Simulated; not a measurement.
Consider BaTiO₃ (space group R3m, No. 160; a = 5.680 Å, c = 6.995 Å (hexagonal axes)).

Computed with r2SCAN, no spin-orbit coupling, earlier PAW set.

Before the change:

The pressure comes out as 0.00 GPa.

Now apply this change: every lattice vector is stretched by 1.13 %, atoms relaxed at fixed cell.

What happens to the energy relative to the base, largest internal atomic displacement and pressure?

The energy rises by 5.1 meV/atom; the largest internal atomic displacement is 0.028 Å; the pressure (mean of the normal stresses, compression positive) goes from zero to -3.50 GPa.

The cells carry an imposed strain or load. Whether these cells are dynamically stable was not tested. All final runs are without spin polarisation. This is not the structure that BaTiO3 has at room temperature and ambient pressure.
